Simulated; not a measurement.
**One base run on Sr2FeMoO6 (I4/mmm, 10 atoms in the cell) and variants with one or two settings moved**

```
CELL_PARAMETERS angstrom
     -2.80261     2.80261     3.97678
      2.80261    -2.80261     3.97678
      2.80261     2.80261    -3.97678
ATOMIC_POSITIONS crystal
  Sr 0.75000 0.25000 0.50000
  Sr 0.25000 0.75000 0.50000
  Mo 0.50000 0.50000 0.00000
  Fe 0.00000 0.00000 0.00000
  O  0.23500 0.23500 0.00000
  O  0.76500 0.76500 0.00000
  O  0.24800 0.24800 0.49600
  O  0.24800 0.75200 0.00000
  O  0.75200 0.75200 0.50400
  O  0.75200 0.24800 0.00000
```
Moments meant for the start (each program seeds them in its own way; μB, in the order of the atoms Sr Sr Mo Fe O O O O O O): 0.0 0.0 0.0 4.0 0.0 0.0 0.0 0.0 0.0 0.0.

Base run A: PBEsol, default PAW files made with PBE run with an electronic-structure code, self-consistent single point.

Its settings: kpoints.mp_grid.grid = 5 5 5; hamiltonian.xc = pbesol; hamiltonian.pseudopotentials = {kind: paw} (the program's default PAW files); magnetization.spin_polarized = true; scf.occupations.method = cold; scf.occupations.width = 0.0147 Ry.

The starting cell comes from a database of published, mostly measured structures (it also holds non-ambient and calculated ones), without a prior relaxation at this level. Its lattice was rescaled by a random factor within 2.5 % of one. The magnetic order is the one reached from the typed start; others were not searched systematically. In the base run, with a pressure of about -9 GPa the cell is away from its equilibrium volume at this level. In the base run, forces exceed 1 eV/Å. The program's pressure includes its estimate of the finite-basis (Pulay) stress.

ΔF is the free energy per atom less that of run A. 

Run A gave: pressure (GPa) -9.28; largest force (eV/Å) 2.889; size of the net moment (μB/atom) 0.32; k-points 18; valence electrons 86.

Runs:
- B: crystal.symmetry.detect: default → false
- C: scf.convergence.dr2_threshold: default (1e-07 eV) → 0.1 eV
- D: kpoints.mp_grid.grid: 5 5 5 → 3 3 3
- E: scf.occupations.method: cold → gaussian
- F: 1 x 2 x 1 supercell, mesh divided and rounded up; kpoints.mp_grid.grid: 5 5 5 → 5 3 5
- G: parallel starting moments (0 0 0.5 1 0 0 0 0 0 0 μB)
- H: scf.mixing.preconditioner: default (the program chose Kerker) → kerker; scf.mixing.q_tf: default → 0.2
- I: scf.self_checks: default → high
- J: scf.mixing.algorithm: default (the program chose MSR1) → broyden; scf.mixing.beta_mag: default → 0.2

### Question
What does run E change against A?

### Answer
The free energy goes down by 3.3 meV/atom, the pressure hardly changes (-9.28 to -9.35 GPa), the largest force goes from 2.889 to 2.856 eV/Å and the size of the net moment moves little (0.32 to 0.31 μB/atom).

### Question
What does run C change against A?

### Answer
The free energy is nearly the same (within 1 meV/atom), the pressure stays at -9.28 GPa, the largest force goes from 2.889 to 2.903 eV/Å and the size of the net moment stays at 0.32 μB/atom.

```
run  ΔF (meV/atom)  pressure (GPa)  largest force (eV/Å)  size of the net moment (μB/atom)  k-points  valence electrons
---  -------------  --------------  --------------------  --------------------------------  --------  -----------------
A             0.00           -9.28                 2.889                              0.32        18                 86
B             0.00           -9.28                 2.889                              0.32        63                 86
C             0.22           -9.28                 2.903                              0.32        18                 86
D              5.4          -10.73                 2.406                              0.26         6                 86
E             -3.3           -9.35                 2.856                              0.31        18                 86
F             0.40           -9.35                 2.843                              0.31        38                172
G             0.00           -9.28                 2.889                              0.32        18                 86
H             0.00           -9.28                 2.889                              0.32        18                 86
I             0.00           -9.28                 2.889                              0.32        18                 86
J             0.00           -9.28                 2.889                              0.32        18                 86
```

Keys are those of the program.
